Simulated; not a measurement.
A user runs the unnamed code on a (001) slab of MnO (cut from a parent of space group no. 225; 8 atoms in the cell) and asks whether the run is sound. The aim is a self-consistent single point with DFT, PBE, plane waves, PAW files.

Cell that was meant: a = 3.1224 Å, b = 4.4158 Å, c = 20.6717 Å, α = 90.00°, β = 90.00°, γ = 135.00°.

Part of the input:

```yaml
  occupations:
    method: methfessel_paxton
    width: 0.272
  convergence:
    dr2_threshold: 1.0e-01 eV
output:
  forces: true
  eigenvalues: true
```

Output (repeated stretches shortened):

```
   [... lines left out ...]
Symmetry: 16 space group operations
Space group: P4/nmm (ITA 129), of the structure as read, at distance tolerance 5.9e-5 Å
Magnetic group: BNS 129.411 (UNI 1071), of the structure as read, at distance tolerance 5.9e-5 Å
k-points: 6 of 25
Initial density: superposition of atomic densities (neutral atoms: chi_scale 0, normalization atom)
Starting moments: Σ|m| = 16 μB on 4 of 8 sites
Initial wavefunctions: pseudopotential atomic-orbital guess
Eigensolver: davidson
Functional: x = pbe(κ = 0.804, μ = 0.2195149727645171), c = pbe(β = 0.06672455060314922)
SCF iter   1: F=—  HF=-17868.216459 eV  |F-HF|=—  |Δ(HF+E_count)|=         —  Δρ=7.95e-2 (↑7.95e-2 ↓6.12e-2)  dr2=2.11e1  dr2_m=4.96e0  M=19.827 μB ∫|m|=19.827 μB  β_m=0.30  ethr=3.10e-3  ⟨swp⟩=6.8  Hψ=2716  notcnv=0
Mixer restart at iter 1: flushing history
all-band conjugate gradients solve this SCF's bands
preconditioner: auto → Resta (q_TF=auto, 2.358 Å⁻¹)
   [... lines left out ...]
Mixer restart at iter 8: flushing history
iteration 8: the input's own smearing fills from here on; a Gaussian of 0.272 eV has filled iterations ahead of it
SCF iter   9: F=-17864.114747 eV  HF=-17864.115055 eV  |F-HF|=3.09e-4  |Δ(HF+E_count)|=   2.04e-4  S|Δr|=    0.00e0  Δρ=4.70e-4 (↑3.82e-4 ↓4.70e-4)  dr2=5.34e-4  dr2_m=2.56e-4  M=19.332 μB ∫|m|=19.333 μB  ethr=9.56e-8  ⟨swp⟩=10.9  Hψ=3924  notcnv=0
SCF 1 converged in 9 iterations: F = -17864.114747 eV  dr2 = 5.34e-4
solved again in the potential of the output density, not every published eigenvalue holds within its bar …
   [... lines left out ...]
WARN: an SCF from antiferromagnetic starting moments (4.37, -4.39, -4.39, 4.37, 0.00, 0.00, 0.00, 0.00 Bohr magnetons, atom by atom) was not made, by what the …
Absolute magnetization: 19.3326 μB (∫|ρ↑−ρ↓|, with the PAW one-centre terms)
Free energy (F): -17864.114747 eV
Fermi energy:    4.108399 eV
   [... lines left out ...]
  atom   8  O      0.00000000     0.00000000     0.16369752
--- Stress (GPa, compression-positive) ---
       -3.117984       0.000000       0.000000
        0.000000      -3.117984       0.000000
        0.000000       0.000000       1.397176
  P = ⅓ Tr σ = -1.6129 GPa (-16.129 kbar)
  The stress holds the Pulay correction. Without it, at fixed plane waves, as pw.x and ABINIT print it: P = -1.8054 GPa
```

Can these results be used? Check the input.

The run is not sound. The fault is a convergence threshold that is too loose. A loop that stops early leaves an energy error of second order in the density error, but errors of first order in forces and stress. To fix it, tighten the threshold. The run converged in 9 iterations, and against the sound input the free energy is nearly the same (within 1 meV/atom), the largest force hardly changes (0.190 to 0.192 eV/Å) and the size of the net moment stays at 2.42 μB/atom.

The sound input it was made from differs as follows (other fixes are possible):
```diff
-  convergence:
-    dr2_threshold: 1.0e-01 eV
```

With that input, the run converged in 17 iterations: free energy E − TS (on the zero of these files) -17864.1152 eV; Fermi level (on the code's own zero) 4.11 eV; pressure averaged over the cell with its vacuum -1.59 GPa; largest force (vector length) 0.190 eV/Å; size of the cell's spin moment 19.34 μB (DFT, PBE, plane waves, PAW files).

On the sound input: the starting cell comes from a database of computed structures (which also holds hypothetical and non-ambient phases and stackings), without a prior relaxation at this level. The slab is cut from that crystal, and its faces are unrelaxed. Its lattice was rescaled in the plane by a random factor within 2.5 % of one. The magnetic order is ferromagnetic, as typed at the start, though bulk MnO is an antiferromagnet at low temperature; other orders were not searched systematically. The program warned that, by what it read of turns of the moments, another magnetic order lies lower. Without a gap this mesh is coarse (it stands for a supercell whose shortest in-plane vector is 16 Å).

These are the values that this program gave, and no reference: magnetic slabs can end in a higher state.

Keys are those of the unnamed code.
